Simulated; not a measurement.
Start of a relaxation of rock-salt MgO (0 0 1) on zinc-blende GaAs (0 0 1) (film strained to the substrate, faces as cut), prepared with a machine-learned potential:

```xyz
35
Lattice="4.0628 0.0000 0.0163 0.0000 4.0628 -0.0111 0.4586 0.9339 31.4370" Properties=species:S:1:pos:R:3 pbc="T T T"
As     4.2633     2.0111     3.0925
As     4.1233     2.0364     8.7817
As     2.1350     4.0537     5.9213
As     4.0050     2.1250    14.4892
As     2.0487     4.0914    11.6194
Ga     4.1661     4.0469     4.5561
Ga     2.2459     2.0201     1.7644
Ga     4.1068     4.0602    10.1957
Ga     2.0910     2.0308     7.3469
Ga     4.4619     4.1651    15.7415
Ga     1.9905     2.0621    12.9980
Mg     3.7982     0.9259    21.1751
Mg     1.7664     2.9576    21.1604
Mg     1.7746     0.9176    18.9719
Mg     3.8036     2.9460    18.9825
Mg     3.7868     0.9371    25.6029
Mg     1.7553     2.9678    25.5877
Mg     1.7614     0.9318    23.3831
Mg     3.7918     2.9638    23.3850
Mg     3.7656     0.9465    30.0259
Mg     1.7306     2.9779    29.9825
Mg     1.7453     0.9417    27.8106
Mg     3.7790     2.9729    27.8117
O      1.7667     0.9254    21.1791
O      3.7967     2.9569    21.1834
O      3.8046     0.9171    18.9696
O      1.7724     2.9478    18.9654
O      1.7553     0.9371    25.5914
O      3.7864     2.9679    25.5947
O      3.7921     0.9319    23.3975
O      1.7612     2.9636    23.3840
O      1.7316     0.9466    30.0048
O      3.7635     2.9781    30.0099
O      3.7788     0.9417    27.8116
O      1.7453     2.9729    27.7890
```

Computed with PBE (plane waves to 420 eV, PAW). No spin–orbit coupling; the runs are not spin-polarised. Its k-point mesh 6×6×1, Fermi–Dirac width 0.05 eV.

Held fixed: cell quantities a, b, gamma; free forces relaxed under 0.04 eV/Å.

**Question.** What does it relax into, and how much energy is released?

**Answer.** The energy falls by 0.837 eV, and the end has space group P1.

```xyz
35
Lattice="4.0627 0.0003 0.0303 0.0009 4.0590 -0.1749 0.5705 -0.3370 30.5868" Properties=species:S:1:pos:R:3 pbc="T T T"
As     3.5233     1.1165     2.9729
As     3.4685     1.4006     8.7723
As     1.4628     3.3035     5.7962
As     3.3617     1.6675    14.6453
As     1.4289     3.5608    11.5415
Ga     3.5052     3.2110     4.3629
Ga     1.5018     2.0265     1.6785
Ga     3.4715     3.4928    10.1110
Ga     1.4479     1.3354     7.3141
Ga     4.5901     3.7376    15.4701
Ga     1.3223     1.5945    13.0620
Mg     4.1878    -0.1010    20.5063
Mg     2.1555     1.9222    20.2668
Mg     2.1802    -0.2040    18.1496
Mg     4.1986     1.8255    18.0738
Mg     4.1531     0.0924    24.8918
Mg     2.1221     2.1216    24.7844
Mg     2.1392    -0.0059    22.6512
Mg     4.1704     2.0236    22.5792
Mg     4.1195     0.2858    29.2705
Mg     2.0873     2.3223    29.3142
Mg     2.1045     0.1903    27.0977
Mg     4.1362     2.2203    27.0293
O      2.1576    -0.1091    20.3122
O      4.1873     1.9204    20.2382
O      4.2072    -0.2176    17.8527
O      2.1683     1.8284    18.1269
O      2.1224     0.0879    24.7745
O      4.1541     2.1175    24.7007
O      4.1711    -0.0100    22.5727
O      2.1398     2.0190    22.4580
O      2.0882     0.2815    29.2442
O      4.1200     2.3144    29.1511
O      4.1363     0.1869    27.0277
O      2.1059     2.2149    26.8967
```
